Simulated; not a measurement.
## Bi2Se3: pressure series

The reference is Bi2Se3 in the Bi2Te3 type structure (space group R-3m, No. 166; a = 4.0815 Å, c = 27.6641 Å (hexagonal axes)).

Cell and atoms are relaxed at each pressure.

The values are results of PBEsol-D3(BJ), no spin-orbit coupling, earlier PAW set, not measurements.

Candidates:
(a) pressure 45 GPa
(b) pressure 60 GPa
(c) pressure −1 GPa
(d) pressure 30 GPa

For the base:

| Quantity | Result |
|---|---|
| c/a ratio | 6.778 |

**Question.** Order them by c/a ratio, highest first.

**Answer.** (b) pressure 60 GPa (9.962), (a) pressure 45 GPa (9.323), (d) pressure 30 GPa (8.351), (c) pressure −1 GPa (6.814)

A case with no gap was solved on a k-mesh chosen for an insulator, which is coarse for it. From pressure 30 GPa on, the axis ratios lie over 15 % from the base's, so the cell there is far from its starting form. Load acts through the strain it causes; cell and atoms are relaxed under it. Stability against distortions was not tested. No other phases were tried under pressure. All final runs are without spin polarisation.
